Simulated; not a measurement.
rock salt CdO, (001) cell, on its own PBE lattice.

```
CELL_PARAMETERS angstrom
      3.37113     0.00000     0.00000
      0.00000     3.37113     0.00000
      0.00000     0.00000     4.76818
ATOMIC_POSITIONS crystal
  Cd 0.00000 0.00000 0.00000
  O  0.50000 0.50000 0.00000
  Cd 0.50000 0.50000 0.50000
  O  0.00000 0.00000 0.50000
```

Values marked by level come from PBE (plane waves to 420 eV, PAW); PBE with spin-orbit coupling (plane waves to 420 eV, PAW); HSE06 (plane waves to 420 eV, PAW); HSE06 with spin-orbit coupling (plane waves to 420 eV, PAW). Geometries and values that name no level are of the first. Values not marked SOC have no spin–orbit coupling; PBE gaps are too small against experiment. Its k-point mesh 9×9×7, Fermi–Dirac width 0.01 eV. HSE06 ran on meshes of its own (6×6×4, 5×5×4); its edges and gaps are taken over the mesh and over extra points off it, mostly where PBE has its edges.

All levels ran on one geometry.

```tsv
level	mesh	gap (eV)	valence edge over the mean potential (eV)	conduction edge (eV)
PBE	9×9×7	closed, bands overlapping by 0.5	–	–
HSE06	6×6×4	…	…	…
PBE+SOC	9×9×7	closed, bands overlapping by 0.5	–	–
HSE06+SOC	5×5×4	…	…	…
```

Task: Complete the blanks.

Result: 
- HSE06, gap (eV): 0.80
- HSE06, valence edge over the mean potential (eV): 2.17
- HSE06, conduction edge (eV): 2.96
- HSE06+SOC, gap (eV): 0.79
- HSE06+SOC, valence edge over the mean potential (eV): 2.18
- HSE06+SOC, conduction edge (eV): 2.96
